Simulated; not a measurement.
Consider NbN in the rock salt structure (space group Fm-3m, No. 225; a = 4.411 Å). Axes: x, y, z lie along the cube axes.

Computed with r2SCAN, spin-orbit coupling left out.

For the base:

```
Property                           Result
-----------------------------  ----------
Pressure                          0.0 GPa
Shortest interatomic distance  4.168 bohr
Band gap                             zero
```

Modification: uniaxial strain ε_yy = +2.83 %, all other strain components held at zero, atoms relaxed at fixed cell.

How does this affect the pressure, energy relative to the base, shortest interatomic distance and band gap?

The pressure (mean of the normal stresses, compression positive) goes from zero to -8.0 GPa; the energy grows by 16 meV/atom; the shortest interatomic distance is still 4.168 bohr; the band gap is still zero.

Without a gap, meshes like the base's 18×18×18 leave anisotropic stresses uncertain by several tenths of a GPa, and small strain energies with them. No phonon test of stability was made. The final runs are not spin-polarised.
